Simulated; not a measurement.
**Mg2Si under a change: pressure 0.9 GPa**

The parent structure is Mg$_{2}$Si (space group Fm-3m, No. 225; a = 6.3397 Å).

Perturbation: a hydrostatic pressure of 0.9 GPa.

All numbers come from r2SCAN (PAW, no spin-orbit coupling), earlier PAW set. k-mesh 9×9×9 (Γ-centred); smearing 0.05 eV (Fermi–Dirac).

```csv
quantity,base,changed,shift
volume per atom,21.23 Å³,20.92 Å³,-0.31 Å³
lattice parameter a,6.340 Å,6.308 Å,-0.0313 Å
shortest interatomic distance,2.745 Å,2.732 Å,-0.0136 Å
enthalpy H = E + PV relative to the base's energy,–,+0.12 eV/atom,–
band gap,0.45 eV,0.43 eV,-0.02 eV
gap character,"indirect, Γ → X","indirect, Γ → X",–
electron mass (principal values),"0.19, 0.19, 0.56 mₑ (at X)","0.19, 0.19, 0.56 mₑ (at X)",–
"hole mass (degenerate bands, along [100])","0.17, 0.34, 0.34 mₑ (at Γ)","0.18, 0.34, 0.34 mₑ (at Γ)",–
"valley order (the lowest conduction-band minima on the path, energy above the VBM, named in the base's zone)",X along ⟨100⟩ 0.45 eV; L along ⟨111⟩ 1.76 eV,X along ⟨100⟩ 0.43 eV; L along ⟨111⟩ 1.82 eV,–
```

Final structure:

```
Mg2Si
1.0
    0.00000     3.15419     3.15419
    3.15419     0.00000     3.15419
    3.15419     3.15419     0.00000
Si Mg
1 2
Cartesian
  0.00000   0.00000   0.00000
  1.57709   1.57709   1.57709
  4.73128   4.73128   4.73128
```

Cost of the whole job for the changed cell (relaxation, final SCF and bands): about 50 core-seconds (a rough figure).

Load acts through the strain it causes; cell and atoms are relaxed under it. Effective masses come from finite differences of ±0.01 Å⁻¹. No phonon test of stability was made.
